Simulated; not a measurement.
What uniaxial strain ε_xx = +0.52 % does to hypothetical cubic perovskite TlSnCl3

Consider TlSnCl₃ in the cubic perovskite structure (space group Pm-3m, No. 221; a = 5.508 Å; a hypothetical phase, not in the database extracts checked). Axes: x, y, z lie along the cube axes.

Modification: uniaxial strain ε_xx = +0.52 %, all other strain components held at zero; the atoms relax in the strained cell.

Level of theory: DFT with r2SCAN, PAW potentials and a 500 eV plane-wave cutoff, no spin-orbit coupling. k-mesh 6×6×6 (Γ-centred); smearing 0.05 eV (Fermi–Dirac).

- Volume per atom: 33.59 Å³ (base 33.41 Å³)
- Shortest interatomic distance: 2.754 Å (base 2.754 Å)
- Energy relative to the base (free energy F): +0.2 meV/atom
- Band gap: 0.73 eV (base 0.69 eV)
- Gap character: indirect, A → X
- Smallest direct gap: 0.88 eV (base 0.88 eV)
- Electron mass: 0.42 mₑ along k, 0.74 mₑ across (at X) (base 0.42 mₑ along k, 0.74 mₑ across (at X))
- Hole mass: 0.085 mₑ (at A) (base 0.081 mₑ (at R))
- Valley order (the lowest conduction-band minima on the path, energy above the VBM, named in the base's zone): X along [001] 0.73 eV; X along [100] 0.74 eV; R along [111] 0.88 eV; a point along [011], about 0.5 Å⁻¹ from Γ 1.21 eV (base X along ⟨100⟩ 0.69 eV; R along ⟨111⟩ 0.88 eV; a point along ⟨111⟩, about 0.5 Å⁻¹ from Γ 1.07 eV; a point along ⟨110⟩, about 0.5 Å⁻¹ from Γ 1.17 eV)
- Stress (xx, yy, zz, yz, xz, xy; compression positive): (-0.31, -0.05, -0.05, 0.00, 0.00, 0.00) GPa

Spin-orbit coupling, missing from the scalar runs, can matter with Tl. Effective masses come from finite differences of ±0.01 Å⁻¹. Along k means along the line from Γ to the band edge. No phonon test of stability was made. Many cubic perovskites are stable only at high temperature; tilts and polar distortions were not tested. k-point labels follow each cell's own Brillouin zone. The strained cell's band path does not run along Γ–A ([111]), so the base's minimum inside that line is not sampled there; its absence from the strained list does not mean that strain removes it.
